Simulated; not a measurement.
# Sc: uniaxial strain ε_xx = −1.00 %

Consider Sc in the hcp (Mg type) structure (space group P6_3/mmc, No. 194; a = 3.318 Å, c = 5.186 Å; relaxed with 0.1 eV smearing). Axes: x lies along a and z along c of the hexagonal cell.

Now apply this change: uniaxial strain ε_xx = −1.00 %, all other strain components held at zero, atoms relaxed at fixed cell.

Calculations: DFT with PBE, PAW potentials and a 420 eV plane-wave cutoff, spin-orbit coupling left out. Settings: 20×20×11 k-points, 0.1 eV Fermi–Dirac smearing.

- Volume per atom: 24.47 Å³ (base 24.72 Å³)
- Space group: Cmcm (No. 63) (base P6_3/mmc (No. 194))
- Shortest interatomic distance: 3.216 Å (base 3.224 Å)
- Energy relative to the base (free energy F): +0.8 meV/atom
- Band gap: zero (base zero)
- Stress (xx, yy, zz, yz, xz, xy; compression positive): (1.0, 0.4, 0.3, 0.0, 0.0, 0.0) GPa

Final structure:

```
Sc
1.0
    3.28476     0.00000     0.00000
   -1.64238     2.87342     0.00000
    0.00000     0.00000     5.18600
Sc
2
Direct
  0.66555   0.33111   0.75000
  0.33445   0.66889   0.25000
```

Cost of the whole job for the changed cell (relaxation, final SCF and bands): very roughly 60 core-seconds.

No phonon test of stability was made. The final runs are not spin-polarised.
